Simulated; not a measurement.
## Worked example: self-consistent single point of Cs2O (R-3m, 3 atoms in the cell) in the unnamed code

Method: PBEsol, PAW files made with PBE (plane waves; the unnamed code).

Input:

Unnamed-code input:
```yaml
# Cs2O
crystal:
  lattice:
    - [2.098965, 1.211838, 6.697997]
    - [-2.098965, 1.211838, 6.697997]
    - [0.000000, -2.423676, 6.697997]
  atoms:
    - { symbol: Cs, position: [0.257880, 0.257880, 0.257880] }
    - { symbol: Cs, position: [0.742120, 0.742120, 0.742120] }
    - { symbol: O, position: [0.000000, 0.000000, 0.000000] }
basis:
  ecutwfc: 420.0
kpoints:
  mp_grid:
    grid: [8, 8, 8]
hamiltonian:
  xc: pbesol
  pseudopotentials:
    paw: { folder: ./paw }
    kind: paw
scf:
  occupations:
    method: fixed
output:
  forces: true
  eigenvalues: true
  stress: true
```

Output (repeated stretches shortened):

```
WARN dft: RAYON_NUM_THREADS=1 ignored (pool sized by the plan → 1); use --threads N
basis.fft_grid_basis auto: the FFT boxes are laid along the combinations [[1, 0, -1], [0, 1, -1], [0, 0, 1]] of the cell's own vectors, 4.198, 4.198 and 7.123 …
Pseudopotentials: kind: paw
Pseudopotential: Cs, paw, valence charge 9
Pseudopotential: O, paw, valence charge 6
Crystal: 3 atoms, lattice volume = 102.222 Å³
Basis set: ecut = 420 eV, 1967 PW (Γ), FFT grids on a1−a3, a2−a3, a3, exchange–correlation on 60×60×96 points (8 copies of the dense FFT grid, shifted against one another)
Bands: 16, of which v1, the nominal top of the filled ones, is band 12 counted from 1 (11 counted from 0)
Symmetry: 12 space group operations
Space group: R-3m (ITA 166), of the structure as read, at distance tolerance 4.7e-5 Å
k-points: 65 of 512
PAW frozen core: Cs, regenerated for the run's functional, and the local potential with it
PAW frozen core: O, regenerated for the run's functional, and the local potential with it
Initial density: superposition of atomic densities (chi_scale 0.1, normalization cell, long waves kept (reshape's long-wave potential 0.13 eV rms))
Initial wavefunctions: pseudopotential atomic-orbital guess
Eigensolver: davidson
Functional: x = pbesol(κ = 0.804, μ = 0.12345679012345678), c = pbesol(β = 0.046)
SCF iter   1: F=—  HF=-11735.143921 eV  |F-HF|=—  |Δ(HF+E_count)|=         —  Δρ=1.19e-1  dr2=1.73e1  ethr=3.10e-3  ⟨swp⟩=5.3  Hψ=5033  notcnv=0  defer=123
all-band conjugate gradients solve this SCF's bands
WARN: iter 1: σ=0 fill of 12 bands saw a band overlap (occupied 7.2665 eV > unoccupied 6.7888 eV) — on an unconverged iterate often a transient of an (band_overlap_at_count)
preconditioner: auto → Resta (q_TF=auto, 2.143 Å⁻¹)
SCF iter   2: F=—  HF=-11735.706893 eV  |F-HF|=—  |Δ(HF+E_count)|=   5.63e-1  Δρ=1.03e-1  dr2=1.15e1  ethr=3.10e-3  ⟨swp⟩=3.9  Hψ=3130  notcnv=0  defer=112
SCF iter   3: F=—  HF=-11733.442220 eV  |F-HF|=—  |Δ(HF+E_count)|=    2.26e0  Δρ=2.38e-2  dr2=1.07e0  ethr=3.10e-3  ⟨swp⟩=3.0  Hψ=2139  notcnv=0  defer=88
SCF iter   4: F=—  HF=-11733.312193 eV  |F-HF|=—  |Δ(HF+E_count)|=   1.30e-1  Δρ=5.89e-3  dr2=8.16e-2  ethr=3.10e-3  ⟨swp⟩=1.9  Hψ=1712  notcnv=0  defer=99
SCF iter   5: F=—  HF=-11733.324938 eV  |F-HF|=—  |Δ(HF+E_count)|=   1.27e-2  Δρ=8.74e-4  dr2=1.42e-3  ethr=3.40e-4  ⟨swp⟩=3.0  Hψ=1755  notcnv=0  defer=130
SCF iter   6: F=—  HF=-11733.327117 eV  |F-HF|=—  |Δ(HF+E_count)|=   2.18e-3  Δρ=5.20e-4  dr2=5.53e-4  ethr=5.92e-6  ⟨swp⟩=3.0  Hψ=1867  notcnv=0  defer=130
SCF iter   7: F=—  HF=-11733.327191 eV  |F-HF|=—  |Δ(HF+E_count)|=   7.42e-5  Δρ=2.62e-4  dr2=1.51e-4  ethr=2.30e-6  ⟨swp⟩=2.3  Hψ=1449  notcnv=0  defer=130
SCF iter   8: F=—  HF=-11733.327181 eV  |F-HF|=—  |Δ(HF+E_count)|=   9.62e-6  Δρ=8.42e-5  dr2=1.92e-5  ethr=6.29e-7  ⟨swp⟩=2.0  Hψ=1217  notcnv=0  defer=68
SCF iter   9: F=—  HF=-11733.327173 eV  |F-HF|=—  |Δ(HF+E_count)|=   8.80e-6  Δρ=4.23e-5  dr2=4.13e-6  ethr=7.98e-8  ⟨swp⟩=1.2  Hψ=1118  notcnv=0  defer=3
SCF iter  10: F=-11733.327172 eV  HF=-11733.327172 eV  |F-HF|=3.03e-8  |Δ(HF+E_count)|=   5.56e-7  Δρ=5.73e-6  dr2=4.33e-8  ethr=4.17e-10  ⟨swp⟩=6.4  Hψ=6356  notcnv=0
SCF 1 converged in 10 iterations: F = -11733.327172 eV  dr2 = 4.33e-8
SCF converged after 10 iterations
Free energy (F): -11733.327172 eV
Harris-Foulkes:  -11733.327172 eV  (|F-HF|=3.03e-8)
Internal energy: -11733.327172 eV  (E = F + TS)
E sigma→0 (E₀):  -11733.327172 eV
Fermi energy:    5.865614 eV
--- Per-component energies (eV) ---
  E_band       = -73.601783
  E_kinetic    = 457.205480
  E_local      = -1001.702151  (includes V_loc(G=0)·N_el)
  E_nonlocal   = 100.063604
  E_hartree    = 398.675219
  E_xc         = -429.007365
  E_vxc        = -368.630417  (∫ρ·V_xc dr)
  E_paw        = -10110.005278  (= ΣΔE_a)
  E_vpaw       = -57.894846  (= ΣTr[D̂ρ^β])
  E_aug_tail   = 0.000735  (compensation charges beyond the density's cutoff)
  E_ewald      = -1148.881032
  E_core_change = 0.323616  (= ΣΔE_core)
  E_smearing   = -0.000000  (= −TS)
  E_closure    = -0.000000  (closes the sum)
  Σ components = -11733.327172   (vs F -11733.327172, Δ=0.00e0)
--- Forces (eV/Å), atoms counted from 1 ---
  atom   1  Cs     0.00000000     0.00000000     0.21370882
  atom   2  Cs    -0.00000000    -0.00000000    -0.21370882
  atom   3  O      0.00000000    -0.00000000     0.00000000
  max |Σ_I F_I| component: 2.78e-17 eV/Å
--- Stress (GPa, compression-positive) ---
       -1.018622       0.000000       0.000000
        0.000000      -1.018622       0.000000
        0.000000       0.000000      -0.822848
  P = ⅓ Tr σ = -0.9534 GPa (-9.534 kbar)
  The stress holds the Pulay correction. Without it, at fixed plane waves, as pw.x and ABINIT print it: P = -1.0282 GPa
--- Band table (eV; the first three rows and the last of 65) ---
  k-point 0: bands = ["-15.6618", "-15.3710", "-8.6896", "-2.8744", "-1.8995", "-1.8995", "-1.7218", "-1.7218", "-1.6985", "4.9851", "5.3280", "5.3280", "6.8010", "9.4722", "10.9110", "10.9110"]
  k-point 1: bands = ["-15.6307", "-15.3622", "-8.7078", "-2.8772", "-2.1015", "-1.9552", "-1.8113", "-1.7520", "-1.7230", "5.1284", "5.2713", "5.3850", "7.2464", "9.5122", "10.4802", "11.0485"]
  k-point 2: bands = ["-15.5504", "-15.3446", "-8.7569", "-2.8524", "-2.4707", "-2.0798", "-2.0788", "-1.8313", "-1.8295", "5.2204", "5.5071", "5.5455", "7.9004", "9.6415", "9.9649", "10.4696"]
  k-point 64: bands = ["-15.6025", "-15.4363", "-8.6773", "-2.3688", "-2.3071", "-1.8418", "-1.8418", "-1.7834", "-1.7834", "4.9195", "5.3413", "5.3413", "8.0267", "8.8213", "10.2325", "11.2299"]
```

The run converged in 10 iterations.

The starting cell comes from a database of computed structures (which also holds hypothetical and non-ambient phases and stackings), without a prior relaxation at this level. The unnamed code's pressure includes its estimate of the finite-basis (Pulay) stress.
